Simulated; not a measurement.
Worked calculations on one periodic cell of amorphous Hf12Al32O72: Hf12Al32O72, 116 atoms, volume 1371.7 Å³, made by a melt-quench on the CHGNet potential and relaxed with DFT. O atoms were pushed apart under 1.9 Å during the dynamics, to hinder bonds among them. It is a model cell: composition and starting density were chosen by hand, and all elements were melted together. Cycles of charging were run to anneal it. Method: PBE, scalar-relativistic without spin-orbit coupling (plane waves to 420 eV, PAW). Sampling: a 2×2×2 Γ-centred mesh; Fermi-Dirac width 0.02 eV; no spin polarisation. Its volume was relaxed, its shape was free, and it stands at a mean pressure of 0.0 GPa with stress components up to 0.0 GPa; the relaxation ran on the zone centre alone. Its density went from a set 5.16 to 5.03 g/cm³. The cell is small and was quenched far faster than a real film, so it is one sample of the glass.

### Question
Count formal charges (Hf +4, Al +3, O -2). What does the count lead one to expect at the Fermi level, and what does the calculation give?

### Answer
12 × (+4) + 32 × (+3) + 72 × (-2) = 0. The charges balance, so the anion-derived valence states can be full and a gap can open. On this mesh the highest filled and lowest empty level lie 3.91 eV apart, the PBE gap of this cell, with a localised state at one edge or both.

Four energies for an added electron at PBE on the zone centre alone (charged cells in a uniform background, spin-polarised): neutral at the neutral geometry -246877.682 eV; charged at the neutral geometry -246866.631 eV; charged and relaxed -246866.654 eV; neutral at the charged geometry -246877.655 eV.

### Question
Find the two relaxation energies and their sum, the reorganisation energy.

### Answer
On charging: -246866.631 − (-246866.654) = 0.023 eV. On discharging: -246877.655 − (-246877.682) = 0.027 eV. The sum is 0.050 eV. The carrier's level spreads over 82 of the 116 atoms' worth, more than a fifth of the atoms or a third of the atoms of its main element (six at least), and the sum is small, so it counts as a band carrier, whose relaxation energy shrinks as the cell grows. PBE's self-interaction favours spread-out carriers, so a hybrid can localise more.

The cell was scaled and its atoms relaxed again at each volume (the zone centre alone): 1248.3 Å³, 10.46 GPa; 1330.6 Å³, 3.61 GPa; 1371.7 Å³, 0.01 GPa.

### Question
Estimate the bulk modulus over this range from B = −dP/d ln V.

### Answer
Between the ends: −(0.01 − 10.46) / ln(1371.7/1248.3) = 111 GPa, a mean over the range at 0 K with the atoms relaxed.
